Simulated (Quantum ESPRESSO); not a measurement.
A self-consistent single point of Tc (P-3m1, 2 atoms in the cell) with Quantum ESPRESSO.

Method of the run: PBEsol, GBRV 1.5 ultrasoft (PBESOL) pseudopotentials (plane waves; Quantum ESPRESSO).

The change in words: lattice scaled by 0.98; K_POINTS: automatic 10 10 6 0 0 0 → automatic 11 11 6 0 0 0. Reference geometry:
```yaml
crystal:
  lattice:
    - [1.36315, -2.36104, 0.00000]
    - [1.36315, 2.36104, 0.00000]
    - [0.00000, 0.00000, 4.36805]
  atoms:
    - { symbol: Tc, position: [0.33333, 0.66667, 0.26145] }
    - { symbol: Tc, position: [0.66667, 0.33333, 0.75000] }
```

Reference input (self-consistent single point, DFT, PBEsol, plane waves, GBRV 1.5 ultrasoft (PBESOL) pseudopotentials): ecutwfc = 40 Ry; ecutrho = 320 Ry; occupations = smearing; smearing = gauss; degauss = 0.0073499 Ry; potentials = {Tc: tc_pbesol_v1.uspp.F.UPF}; K_POINTS = automatic 10 10 6 0 0 0; conv_thr = 1e-10 Ry; mixing_beta = 0.5. This run's input differs from it in these lines:

```diff
@@ -11,3 +11,3 @@
     ibrav = 0
-    celldm(1) = 5.1519602699
+    celldm(1) = 5.0489209554
     nat = 2
@@ -30,3 +30,3 @@
 K_POINTS {automatic}
-10 10 6  0 0 0
+11 11 6  0 0 0
 CELL_PARAMETERS {alat}
@@ -34,3 +34,3 @@
    0.5000000000     0.8660254038     0.0000000000
-   0.0000000000     0.0000000000     1.6021898008
+   0.0000000000     0.0000000000     1.6021898354
```

Log, with long lists cut:

```
     Self-consistent Calculation

     iteration #  1     ecut=    40.00 Ry     beta= 0.50

---- Real-time Memory Report at c_bands before calling an iterative solver
            97 MiB given to the printing process from OS
            36 MiB allocation reported by mallinfo(arena+hblkhd)
------------------

     negative rho (up, down):  2.623E-01 0.000E+00

     total energy              =    -348.04861859 Ry
     estimated scf accuracy    <       1.79328406 Ry

     iteration #  2     ecut=    40.00 Ry     beta= 0.50

---- Real-time Memory Report at c_bands before calling an iterative solver
   [... lines left out ...]
           122 MiB given to the printing process from OS
            44 MiB allocation reported by mallinfo(arena+hblkhd)
------------------

     negative rho (up, down):  2.625E-01 0.000E+00

     total energy              =    -348.36218306 Ry
     estimated scf accuracy    <          8.1E-09 Ry

     iteration # 11     ecut=    40.00 Ry     beta= 0.50

---- Real-time Memory Report at c_bands before calling an iterative solver
           123 MiB given to the printing process from OS
            44 MiB allocation reported by mallinfo(arena+hblkhd)
------------------

     negative rho (up, down):  2.625E-01 0.000E+00
     End of self-consistent calculation

     the Fermi energy is    24.7162 ev

!    total energy              =    -348.36218307 Ry
     estimated scf accuracy    <          2.0E-11 Ry
     smearing contrib. (-TS)   =      -0.00068951 Ry
     internal energy E=F+TS    =    -348.36149356 Ry

     convergence has been achieved in  11 iterations

     negative rho (up, down):  2.625E-01 0.000E+00

     Forces acting on atoms (cartesian axes, Ry/au):

     atom    1 type  1   force =     0.00000000    0.00000000   -0.01002606
     atom    2 type  1   force =     0.00000000    0.00000000    0.01002606

     Total force =     0.014179     Total SCF correction =     0.000008

     negative rho (up, down):  2.625E-01 0.000E+00
          total   stress  (Ry/bohr**3)                   (kbar)     P=      206.10
   0.00138440  -0.00000000   0.00000000          203.65       -0.00        0.00
   0.00000000   0.00138440   0.00000000            0.00      203.65        0.00
   0.00000000   0.00000000   0.00143428            0.00        0.00      210.99

   JOB DONE.
```

The run converged in 11 iterations. Against the reference run the free energy rises by 46.3 meV/atom, the pressure goes from -1.41 to 20.61 GPa and the largest force goes from 0.009 to 0.258 eV/Å. The k-mesh changed along with the lattice, and at this narrow smearing the forces in a metal can depend strongly on the mesh, so the jump in force can't be put down to the compression alone.

The starting cell has typed, rounded lattice constants, without a prior relaxation at this level. Its lattice was rescaled by up to half a per cent. One atom was moved a little off its site on purpose. For this run, on top of that: lattice scaled by 0.98. Spin polarisation is off. With a pressure of about 21 GPa the cell is away from its equilibrium volume at this level.

Cost on one core of a shared machine: roughly 40 s.
